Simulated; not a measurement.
How far PBE-D3(BJ) and r2SCAN+rVV10 part for SnS2, Sn → Ti

Base system: SnS2 in the CdI2 type structure (space group P-3m1, No. 164; a = 3.669 Å, c = 5.808 Å; layered, stacked along the Cartesian z axis).

(Cell as relaxed with PBE-D3(BJ).)

Levels (PAW, earlier PAW set): PBE-D3(BJ) (420 eV, no spin-orbit coupling); r2SCAN+rVV10 (500 eV, scalar-relativistic without spin-orbit coupling).

Each level relaxes its own structure.

| base | PBE-D3(BJ) | r2SCAN+rVV10 |
|---|---|---|
| volume per atom | 22.57 Å³ | 23.08 Å³ |
| lattice parameter a | 3.669 Å | 3.661 Å |
| band gap | 1.27 eV | 1.76 eV |

Modification: Ti takes the place of Sn on all its sites, then cell and atoms are relaxed.

```csv
quantity,PBE-D3(BJ),r2SCAN+rVV10
band gap,zero,0.13 eV
shortest interatomic distance,2.409 Å,2.420 Å
```

They disagree on the band gap; PBE-D3(BJ)'s shortest interatomic distance lies 0.011 Å below r2SCAN+rVV10's (0.4 %). Neither level is exact; r2SCAN+rVV10 is the comparison here, not a measurement.

No phonon test of stability was made. The final runs are not spin-polarised. The zero or small gap of TiS2 can change with the level of theory.
